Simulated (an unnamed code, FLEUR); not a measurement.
A FLEUR input for a self-consistent single point of BeB₂ (P6/mmm, 3 atoms in the cell) (DFT, PBEsol, all-electron FLAPW (FLEUR), scalar-relativistic valence):

Input of the input generator:

```
scf BeB2
&input film=f /
2.8710959580 0.0000000097 0.0000000000
-1.4355479874 2.4864420315 0.0000000000
0.0000000000 0.0000000000 2.8197830000
1.8897261246
1.0 1.0 1.0

3
4 0.0000000000 0.0000000000 -0.0000000000
5 0.3333333333 0.6666666667 0.5000000000
5 0.6666666667 0.3333333333 0.5000000000

&comp jspins=1 /
&exco xctyp='PBEs' /
&kpt div1=13 div2=13 div3=11 /
&end /
```

```xml
<?xml version="1.0" encoding="UTF-8" standalone="no"?>
<fleurInput fleurInputVersion="0.39">
   <comment>
      scf BeB2                                                                                            
   </comment>
   <calculationSetup>
      <cutoffs Kmax="4.3" Gmax="17.2" GmaxXC="17.2" numbands="0"/>
      <scfLoop itmax="100" minDistance="0.00001" maxIterBroyd="40" imix="Anderson" alpha="0.05" precondParam="0.0" spinf="2.0"/>
      <coreElectrons ctail="T" frcor="F" kcrel="0" coretail_lmax="0"/>
      <xcFunctional name="PBEs" relativisticCorrections="F"/>
      <magnetism jspins="1"/>
      <soc l_soc="F" theta="0.0" phi="0.0" spav="F"/>
      <expertModes spex="0" secvar="F"/>
      <geometryOptimization l_f="T" forcealpha="1.0" forcemix="BFGS" epsdisp="0.00001" epsforce="0.00001"/>
      <ldaU l_linMix="F" mixParam="0.05" spinf="1.0"/>
   </calculationSetup>
   <cell>
      <bzIntegration valenceElectrons="8.0" mode="hist" fermiSmearingEnergy="0.00499791">
         <kPointListSelection listName="default-1"/>
         <!-- k-points included here -->
         <xi:include xmlns:xi="http://www.w3.org/2001/XInclude" href="kpts.xml"> </xi:include>
      </bzIntegration>
      <!-- symmetry operations included here -->
      <xi:include xmlns:xi="http://www.w3.org/2001/XInclude" href="sym.xml"> </xi:include>
      <bulkLattice scale="1.0">
         <bravaisMatrix>
            <row-1>    5.4255850380660640     0.0000000183303434     0.0000000000000000</row-1>
            <row-2>   -2.7127925349067312     4.6986944642290460     0.0000000000000000</row-2>
            <row-3>    0.0000000000000000     0.0000000000000000     5.3286176008029615</row-3>
         </bravaisMatrix>
      </bulkLattice>
   </cell>
   <atomSpecies>
      <species name="Beryllium (Be)" element="Be" atomicNumber="4">
         <mtSphere radius="2.37" gridPoints="837" logIncrement="0.012"/>
         <atomicCutoffs lmax="10" lnonsphr="8"/>
         <electronConfig flipSpins="F">
            <coreConfig>(1s1/2)</coreConfig>
            <valenceConfig>(2s1/2)</valenceConfig>
         </electronConfig>
         <energyParameters s="2" p="2" d="3" f="4"/>
      </species>
      <species name="Boron (B)" element="B" atomicNumber="5">
         <mtSphere radius="1.46" gridPoints="517" logIncrement="0.02"/>
         <atomicCutoffs lmax="6" lnonsphr="4"/>
         <electronConfig flipSpins="F">
            <coreConfig>(1s1/2)</coreConfig>
            <valenceConfig>(2s1/2) (2p1/2) (2p3/2)</valenceConfig>
            <stateOccupation state="(2p1/2)" spinUp="0.1666666666667" spinDown="0.1666666666667"/>
            <stateOccupation state="(2p3/2)" spinUp="0.3333333333333" spinDown="0.3333333333333"/>
         </electronConfig>
         <energyParameters s="2" p="2" d="3" f="4"/>
      </species>
   </atomSpecies>
   <atomGroups>
      <atomGroup species="Beryllium (Be)">
         <relPos label="                   1">.0000000000 .0000000000 .0000000000</relPos>
         <force calculate="T" relaxXYZ="TTT"/>
      </atomGroup>
      <atomGroup species="Boron (B)">
         <relPos label="                   2">1.000/3.000 -1.000/3.000 1.000/2.000</relPos>
         <relPos label="                   3">-1.000/3.000 1.000/3.000 1.000/2.000</relPos>
         <force calculate="T" relaxXYZ="TTT"/>
      </atomGroup>
   </atomGroups>
   <output dos="F" band="F" slice="F">
      <checks vchk="F" cdinf="F"/>
      <bandDOS minEnergy="-.5*Htr" maxEnergy="0.5*Htr" sigma="0.015" storeEVData="T"/>
      <vacuumDOS vacdos="F" integ="F" star="F" nstars="0" locx1="0.0" locy1="0.0" locx2="0.0" locy2="0.0" nstm="0" tworkf="0.0"/>
      <unfoldingBand unfoldBand="F" supercellX="1" supercellY="1" supercellZ="1"/>
      <plotting iplot="0" polar="F">
         <plot TwoD="T" vec1="  1.0  0.0  0.0" vec2="  0.0  1.0  0.0" vec3="  0.0  0.0  1.0" zero="  0.0  0.0  0.0" file="plot"/>
      </plotting>
      <chargeDensitySlicing numkpt="0" minEigenval="0.0" maxEigenval="0.0" nnne="0" pallst="F"/>
      <specialOutput eonly="F"/>
      <magneticCircularDichroism mcd="F" energyLo="-10.0" energyUp="0.0"/>
   </output>
  <!-- We include the file relax.xml here to enable relaxations (see documentation) -->
  <xi:include xmlns:xi="http://www.w3.org/2001/XInclude" href="relax.xml"> <xi:fallback/> </xi:include>
</fleurInput>
```

### Question
Give the unnamed-code input for the same structure, mesh, smearing and functional.

### Answer
One input that does it (others would too):

Unnamed-code input:
```yaml
# BeB2
crystal:
  lattice:
    - [2.87109600, 0.00000000, 0.00000000]
    - [-1.43554800, 2.48644200, 0.00000000]
    - [0.00000000, 0.00000000, 2.81978300]
  atoms:
    - { symbol: Be, position_ang: [0.00000000, 0.00000000, 0.00000000] }
    - { symbol: B, position_ang: [-0.00000144, 1.65762883, 1.40989150] }
    - { symbol: B, position_ang: [1.43554944, 0.82881317, 1.40989150] }
kpoints:
  mp_grid:
    grid: [13, 13, 11]
hamiltonian:
  xc: pbesol
  pseudopotentials:
    paw: { folder: ./paw }
    kind: paw
scf:
  occupations:
    method: fermi_dirac
    width: 0.136
output:
  forces: true
  eigenvalues: true
  stress: true
```

Basis, cutoffs, solver keys and any potentials are the target program's own. This input uses DFT, PBEsol, plane waves, PAW files made with PBE.

The starting cell comes from a database of computed structures (which also holds hypothetical and non-ambient phases and stackings), without a prior relaxation at this level. For this run, on top of that: lattice scaled by 0.98.
